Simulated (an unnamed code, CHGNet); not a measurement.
# Ti (hcp), prismatic {10-10} plane, cut in the gap of 0.85 Å, slip along 1/3<11-20>

One fault in a tilted periodic cell of 12 layers (15.274 Å high, held); atoms relax along the normal alone, which with the held height raises the peaks somewhat. Slip vector 2.939 Å long. Levels: PBE (unnamed code, plane waves, PAW) and the machine-learned potential CHGNet 0.3.0.

No spin-orbit coupling.

| fraction of slip | CHGNet γ (mJ/m²) | PBE γ (mJ/m²) |
|---|---|---|
| 0.000 | 0 | 0 |
| 0.083 | 33 | 151 |
| 0.167 | 98 | 514 |
| 0.250 | 165 | (withheld) |
| 0.333 | 253 | (withheld) |
| 0.417 | 332 | 1350 |
| 0.500 | 361 | 1410 |
| 0.583 | 332 | 1350 |
| 0.667 | 253 | (withheld) |
| 0.750 | 165 | (withheld) |
| 0.833 | 98 | 514 |
| 0.917 | 33 | 151 |

Problem. Fill in the missing entries.

Solution. 
- 0.250, PBE γ (mJ/m²): 889
- 0.333, PBE γ (mJ/m²): 1170
- 0.667, PBE γ (mJ/m²): 1170
- 0.750, PBE γ (mJ/m²): 889

At the PBE peak CHGNet gives 26 % of the PBE energy.
